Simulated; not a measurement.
Consider a 16-atom cell of (Pb,Sn)Se started in the rock salt structure, site fractions Pb 0.250, Sn 0.750, short-range order -0.11 in the first shell of the mixed sites (0 is random, a negative value favours unlike neighbours), space group Cmmm at the end, an ordered arrangement that its symmetry holds. Its start:

```xyz
16
Lattice="0.0002 6.0978 6.0980 6.0982 0.0000 6.0982 6.0980 6.0978 0.0002" Properties=species:S:1:pos:R:3 pbc="T T T"
Sn     0.0000     0.0000     0.0000
Sn     3.0490     3.0489     0.0001
Sn     3.0491     0.0000     3.0491
Sn     6.0981     3.0489     3.0492
Pb     0.0001     3.0489     3.0490
Sn     3.0491     6.0978     3.0491
Pb     3.0492     3.0489     6.0981
Sn     6.0982     6.0978     6.0982
Se     3.0578     3.0489     3.0404
Se     6.0981     6.0884     3.0492
Se     6.1069     3.0489     6.0895
Se     9.1472     6.0884     6.0983
Se     3.0492     6.1072     6.0981
Se     6.0895     9.1467     6.1069
Se     6.0983     6.1072     9.1472
Se     9.1386     9.1467     9.1560
```

The mixing enthalpy is taken against the end members in the rock salt type (which need not be the stable form of SnSe), relaxed in the same cell and mesh, with SnSe held in the symmetric form, which may not be a minimum.

Method: PBE (plane waves to 420 eV, PAW). No spin–orbit coupling; with elements this heavy it can move edges by tenths of an eV. Its k-point mesh 4×4×4, Fermi–Dirac width 0.01 eV.

```
end member  weight  volume per atom (Å³)
----------  ------  --------------------
PbSe         0.250                 30.12
SnSe         0.750                 27.82
```

Question: Predict the alloy's volume, bond lengths, mixing enthalpy and gap.

Answer: 
```
Quantity                                                                                                Value
----------------------------------------------------------  -------------------------------------------------
volume per atom                                                                                      28.34 Å³
Se–Sn bonds                                                      3.038 Å on average, from 3.016 to 3.049 (36)
Pb–Se bonds                                                      3.082 Å on average, from 3.081 to 3.082 (12)
mixing enthalpy per site of the mixed sublattice                                                        8 meV
departure of the mean lattice parameter from Vegard's line  under 0.15 %, inside the noise of the relaxations
PBE gap over the mesh and listed points off it                                                        0.10 eV
```
